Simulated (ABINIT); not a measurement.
**ABINIT run on Sb2Te3 (R-3m, 5 atoms in the cell): self-consistent single point**

Method: PBE, norm-conserving pseudopotentials (PseudoDojo nc-sr-05 PBE standard) (plane waves; ABINIT).

Input:

```
# Sb2Te3, PseudoDojo nc-sr-05 PBE standard
pp_dirpath "./"
pseudos "Sb.upf, Te.upf"
acell 3*1.0 Angstrom
rprim
         2.1151611968    1.2211888864   10.4113420000
        -2.1151611968    1.2211888864   10.4113420000
         0.0000000000   -2.4423777727   10.4113420000
natom 5
ntypat 2
znucl 51 52
typat 1 1 2 2 2
xred
         0.6042000000    0.6042000000    0.6042000000
         0.3958000000    0.3958000000    0.3958000000
         0.7825430000    0.7825430000    0.7825430000
         0.2174570000    0.2174570000    0.2174570000
         0.0000000000    0.0000000000    0.0000000000
ecut 82 Ry
occopt 7
tsmear 0.00183747
nband 49
kptopt 1
ngkpt 4 4 4
nshiftk 1
shiftk 0 0 0
nstep 50
tolvrs 1.0e-12
prtwf 0
prtden 0
enunit 1
```

Log, with long lists cut:

```
 Symmetries : space group R-3 m (#166); Bravais hR (rhombohedral)

 -outvars: echo values of preprocessed input variables --------
            acell      1.8897261329E+00  1.8897261329E+00  1.8897261329E+00 Bohr
             ecut      4.10000000E+01 Hartree
           enunit           1
              ixc     -101130
         kptrlatt        4    0    0      0    4    0      0    0    4
          kptrlen      3.19766031E+01
            natom           5
            nband          49
            ngfft         120     120     120
             nkpt          13
            nstep          50
             nsym          12
           ntypat           2
           occopt           7
            rprim      2.1151611968E+00  1.2211888864E+00  1.0411342000E+01
                      -2.1151611968E+00  1.2211888864E+00  1.0411342000E+01
                       0.0000000000E+00 -2.4423777727E+00  1.0411342000E+01
          spgroup         166
           tolvrs      1.00000000E-12
           tsmear      1.83747000E-03 Hartree
            typat      1  1  2  2  2
             xred      6.0420000000E-01  6.0420000000E-01  6.0420000000E-01
                       3.9580000000E-01  3.9580000000E-01  3.9580000000E-01
                       7.8254300000E-01  7.8254300000E-01  7.8254300000E-01
                       2.1745700000E-01  2.1745700000E-01  2.1745700000E-01
                       0.0000000000E+00  0.0000000000E+00  0.0000000000E+00
            znucl       51.00000   52.00000

== DATASET  1 ==================================================================

 Real(R)+Recip(G) space primitive vectors, cartesian coordinates (Bohr,Bohr^-1):
 R(1)=  3.9970754  2.3077126 19.6745851  G(1)=  0.1250915  0.0722216  0.0169423
 R(2)= -3.9970754  2.3077126 19.6745851  G(2)= -0.1250915  0.0722216  0.0169423
 R(3)=  0.0000000 -4.6154251 19.6745851  G(3)=  0.0000000 -0.1444432  0.0169423
 Unit cell volume ucvol=  1.0888822E+03 bohr^3
 Angles (23,13,12)=  2.28154914E+01  2.28154914E+01  2.28154914E+01 degrees

 getcut: wavevector=  0.0000  0.0000  0.0000  ngfft= 120 120 120
         ecut(hartree)=     41.000   => boxcut(ratio)=   2.06033

12 -101130 3 -1 1434                          pspcod,pspxc,lmax,lloc,mmax
     nproj     2     2     2     2

12 -101130 3 -1 1294                          pspcod,pspxc,lmax,lloc,mmax
     nproj     3     2     2     2

   1.72436649E+04                                ecore*ucvol(ha*bohr**3)

_setup2: Arith. and geom. avg. npw (full set) are   13652.797   13652.769

--- !BeginCycle
solver: {iscf: 7, nstep: 50, nline: 4, wfoptalg: 0, }
tolerances: {tolvrs: 1.00E-12, }
...

     iter   Etot(hartree)      deltaE(h)  residm     vres2
 ETOT  1  -493.52463509697    -4.935E+02 1.140E+00 1.474E+03
 ETOT  2  -496.23931488931    -2.715E+00 3.219E-02 1.288E+03
 ETOT  3  -496.24314009408    -3.825E-03 3.913E-03 1.137E+02
 ETOT  4  -496.24338379717    -2.437E-04 3.425E-03 2.538E+01
 ETOT  5  -496.24345080177    -6.700E-05 1.117E-03 1.369E-01
 ETOT  6  -496.24345168110    -8.793E-07 1.061E-03 4.809E-02
   [... 6 lines left out ...]
 ETOT 13  -496.24345210121     2.126E-11 6.668E-04 4.322E-08
 ETOT 14  -496.24345210117     4.087E-11 7.146E-04 2.333E-09
 ETOT 15  -496.24345210125    -8.549E-11 3.548E-04 8.555E-11
 ETOT 16  -496.24345210119     6.600E-11 4.129E-04 3.887E-11
 ETOT 17  -496.24345210123    -4.025E-11 1.908E-04 1.265E-13

 At SCF step   17       vres2   =  1.27E-13 < tolvrs=  1.00E-12 =>converged.

 Cartesian components of stress tensor (hartree/bohr^3)
  sigma(1 1)= -1.15958582E-04  sigma(3 2)= -4.61922167E-14
  sigma(2 2)= -1.15958583E-04  sigma(3 1)=  0.00000000E+00
  sigma(3 3)= -1.04654739E-04  sigma(2 1)=  0.00000000E+00

 ----iterations are completed or convergence reached----

 reduced coordinates (array xred) for    5 atoms
       0.604200000000      0.604200000000      0.604200000000
       0.395800000000      0.395800000000      0.395800000000
       0.782543000000      0.782543000000      0.782543000000
       0.217457000000      0.217457000000      0.217457000000
       0.000000000000      0.000000000000      0.000000000000
 cartesian forces (eV/Angstrom) at end:
    1     -0.00000000000000     0.00000000000000     0.11439941690332
    2     -0.00000000000000    -0.00000000000000    -0.11439941690332
    3     -0.00000000000000     0.00000000000000     0.40896520895346
    4     -0.00000000000000     0.00000000000000    -0.40896520895346
    5     -0.00000000000000     0.00000000000000    -0.00000000000000
 frms,max,avg= 1.5506548E-01 4.0896521E-01   0.000E+00  0.000E+00  0.000E+00 e/A
 length scales=  1.889726132886  1.889726132886  1.889726132886 bohr
              =  1.000000000000  1.000000000000  1.000000000000 angstroms
 Fermi (or HOMO) energy (eV) =   4.21824   Average Vxc (eV)=  -9.81399
 Eigenvalues (   eV  ) for nkpt=  13  k points:
 kpt#   1, nband= 49, wtk=  0.01563, kpt=  0.0000  0.0000  0.0000 (reduced coord)
 -32.88561  -32.88561  -32.88550  -32.88550  -32.86603  -32.86603  -32.86471  -32.86471
 -32.85792  -32.85773  -32.79884  -32.78456  -32.78456  -32.74164  -32.74164  -25.49380
 -25.49380  -25.49337  -25.49337  -25.48764  -25.48721  -25.48479  -25.48479  -25.48470
 -25.48470   -9.27829   -8.54509   -7.57482   -4.30787   -3.09861    1.95246    2.03758
   2.06355    2.06355    2.23871    2.23871    2.94355    2.94355    4.07991    4.35658
   4.66683    4.66683    5.96344    6.02764    6.02764    8.59836    9.64974    9.64974
   9.87222
 prteigrs : prtvol=0 or 1, do not print more k-points.

--- !EnergyTerms
comment             : Components of total free energy in Hartree
kinetic             :  2.77607689412888E+02
hartree             :  1.32550518945957E+02
xc                  : -1.19099743062313E+02
Ewald energy        : -2.76977135653321E+02
psp_core            :  1.58361165681678E+01
local_psp           : -3.41477554596772E+02
non_local_psp       : -1.84683343700480E+02
internal            : -4.96243452085874E+02
'-kT*entropy'       : -1.53530605808204E-08
total_energy        : -4.96243452101227E+02
total_energy_eV     : -1.35034710631380E+04
band_energy         : -5.64522047674930E+01
...

-Cartesian components of stress tensor (GPa)         [Pressure=  3.3008E+00 GPa]
- sigma(1 1)= -3.41161870E+00  sigma(3 2)= -1.35902171E-09
- sigma(2 2)= -3.41161871E+00  sigma(3 1)=  0.00000000E+00
- sigma(3 3)= -3.07904821E+00  sigma(2 1)=  0.00000000E+00

 Calculation completed.
```

The run converged in 17 iterations.

The starting cell comes from a database of computed structures (which also holds hypothetical and non-ambient phases and stackings), without a prior relaxation at this level. Its lattice was rescaled by a random factor within 2.5 % of one. With a pressure of about 3 GPa the cell is away from its equilibrium volume at this level.

Cost on one core of a shared machine: roughly 10 min.
